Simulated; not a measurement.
The structure below was relaxed with PBEsol, no spin-orbit coupling, earlier PAW set.

Space group I4₁/a, origin choice 1 (No. 88); a = b = 5.2919 Å, c = 9.7963 Å, α = β = γ = 90.00°

```tsv
atom	site	symmetry	x	y	z
Bi	4a	-4..	0.0000	0.0000	0.0000
Mg	4b	-4..	0.0000	0.0000	0.5000
O	16f	1	0.2368	0.2885	0.0963
```

Question: Write out a cell with all atoms.

Answer: 
```xyz
24
Lattice="5.2919 0.0000 0.0000 0.0000 5.2919 0.0000 0.0000 0.0000 9.7963" Properties=species:S:1:pos:R:3 pbc="T T T"
Bi     0.0000     2.6460     2.4491
Bi     0.0000     0.0000     0.0000
Mg     2.6460     0.0000     2.4491
Mg     2.6460     2.6460     0.0000
O      3.7650     3.8988     3.3927
O      1.5269     1.3931     3.3927
O      4.0390     3.7650     0.9436
O      1.2529     1.5269     0.9436
O      4.1729     1.3931     3.9545
O      1.1190     3.8988     3.9545
O      1.2529     4.1729     1.5055
O      4.0390     1.1190     1.5055
Bi     2.6460     0.0000     7.3472
Bi     2.6460     2.6460     4.8981
Mg     0.0000     2.6460     7.3472
Mg     0.0000     0.0000     4.8981
O      1.1190     1.2529     8.2908
O      4.1729     4.0390     8.2908
O      1.3931     1.1190     5.8418
O      3.8988     4.1729     5.8418
O      1.5269     4.0390     8.8527
O      3.7650     1.2529     8.8527
O      3.8988     1.5269     6.4036
O      1.3931     3.7650     6.4036
```
This is the conventional cell.

No phonon test of stability was made. All final runs are without spin polarisation. The cell was made from VBiO4 by this change: V → Mg; the result is a hypothetical phase, not in the database extracts checked. MgBiO4 changed shape or symmetry markedly on relaxing and may have left the parent's structure type.
